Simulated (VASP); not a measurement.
KCl: transverse stress against strain

KCl (rock salt, Fm-3m, 32.522 Å³/atom and stress up to 0.02 GPa in the relaxed cell, cube axes along x, y and z) under a strain ε along a cube axis (axis z), the other axes held. PBE in VASP (plane waves, PAW), 480 eV, 8×8×8 Γ-centred mesh, Gaussian smearing 0.05 eV; ions are relaxed, or left where forces stay under 0.02 eV/Å, within the symmetry of each cell. Stress is positive for a compressed cell.

Here s stands for strain and y for stress xx.

```csv
strain (%),stress xx (GPa)
-3.00,?
-1.50,0.08
-1.00,0.04
-0.50,0.01
0.00,-0.02
0.50,-0.05
1.00,-0.08
1.50,-0.11
```

The 7 complete rows are fitted with a straight line, y against s. Means: s 0, y -0.019. About the means, the sum of products is -0.43500 and the sum of squares of s is 7.0000; the slope is their ratio. Least squares gives y = -0.019 - 0.0621·s. Residuals (row less fit): 0.006, -0.003, -0.002, -0.001, 0.000, 0.001, 0.002; standard error 0.003 (degrees of freedom: 5). The slope gives the elastic constant C12 = 6.2 ± 0.1 GPa (± standard error of the fit, which holds the terms cut off).

### Question
What does the fit predict for y at s = -3.00, and how far is the calculated value from it?

### Answer
y = -0.019 - 0.0621 × (-3.0) = 0.167 GPa. The calculation gives 0.18 GPa, 0.013 GPa above the prediction (4.5 % of the range of y in the table). The row lies outside the fitted rows, so this is an extrapolation. The scatter of the fitted rows lies at the last printed digit.

Rows are the converged runs of the series near zero and its far end, less any whose ions stayed unrelaxed beside relaxed ones; series whose fitted rows scatter by over a few per cent of the range, as at a crossing or softening among them, aren't shown in this form. Most that stay on the fit to the last digits aren't either.
